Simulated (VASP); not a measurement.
# CdTe: energy against strain

CdTe (zinc blende, F-43m, 34.080 Å³/atom and stress up to 0.24 GPa in the relaxed cell, cube axes along x, y and z) under an equal strain ε along x and y, with z held. PBEsol in VASP (plane waves, PAW), 480 eV, 8×8×8 Γ-centred mesh, Gaussian smearing 0.05 eV; ions are relaxed, or left where forces stay under 0.02 eV/Å, within the symmetry of each cell.

Here s stands for strain and y for E less E0.

```csv
strain (%),E less E0 (meV/atom)
-1.50,6.15
-1.00,3.08
-0.50,1.05
0.00,0.00
0.50,-0.08
1.00,0.77
1.50,2.51
3.00,?
```

**Question.** Using a parabola, estimate the missing y at s = 3.00 from the other rows, showing the fit.

**Answer.** Least squares gives y = 0.002 - 1.1907·s + 1.9233·s². Residuals (row less fit): 0.035, -0.036, -0.028, -0.002, 0.033, 0.035, -0.033; standard error 0.041 (degrees of freedom: 4). Twice the quadratic coefficient over the volume, 2 × 1.9233 meV × 10⁴ × 0.1602 / 34.080 Å³, is the elastic constants 2(C11 + C12) = 181 ± 2 GPa (± standard error of the fit, which holds the terms cut off). At the withheld row, y = 0.002 - 1.1907 × 3.0 + 1.9233 × 3.0² = 13.740 meV/atom. The calculation gives 12.76 meV/atom, 0.980 meV/atom below the prediction (7.6 % of the range of y in the table). The row lies outside the fitted rows, so this is an extrapolation. From the scatter of the fitted rows alone, a prediction at this place has a standard error of 0.157 meV/atom, so the miss is 6.2 times that.

A polynomial of degree 3 through the 12 other runs of the series gives 12.73 there, so most of the miss is curvature that the fit leaves out. Spin-orbit coupling is left out, which can shift these values for the heavy elements here. Rows are the converged runs of the series near zero and its far end; series whose fitted rows scatter by over a few per cent of the range, as at a crossing or softening among them, aren't shown in this form, nor equations of state whose B0' disagrees with the runs' pressures. Most that stay on the fit to the last digits aren't either.
